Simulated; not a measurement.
**Tl, element substitutions**

Base system: Tl in the hcp (Mg type) structure (space group P6_3/mmc, No. 194; a = 3.4587 Å, c = 5.5234 Å).

Each row replaces one element on all its sites; cell and atoms are relaxed.

Levels (PAW, earlier PAW set): PBEsol (420 eV, no spin-orbit coupling); r2SCAN (500 eV, no spin-orbit coupling); PBEsol+SOC (420 eV, noncollinear with spin-orbit coupling).

Pressures by level, all at the geometries relaxed with PBEsol:

```tsv
case	PBEsol	r2SCAN	PBEsol+SOC
base	-0.1 GPa	1.8 GPa	-0.6 GPa
Tl → Fe	0.0 GPa	[?]	0.1 GPa
Tl → Sc	0.0 GPa	[?]	0.0 GPa
Tl → Y	0.0 GPa	[?]	0.0 GPa
```

Q: Some entries are withheld; estimate them.

A: 
- Tl → Fe, r2SCAN: 2.3 GPa
- Tl → Sc, r2SCAN: 3.2 GPa
- Tl → Y, r2SCAN: 3.0 GPa

Single points use the geometry relaxed with PBEsol. Their cutoffs differ, which shifts pressures a little. The spin-orbit shifts are approximate. Whether these cells are dynamically stable was not tested. For Fe in this form, whether it has been made was not checked. Seeded moments were not kept for Tl → Fe. The runs without spin-orbit coupling are not spin-polarised. This is not the structure that Fe has at room temperature and ambient pressure.
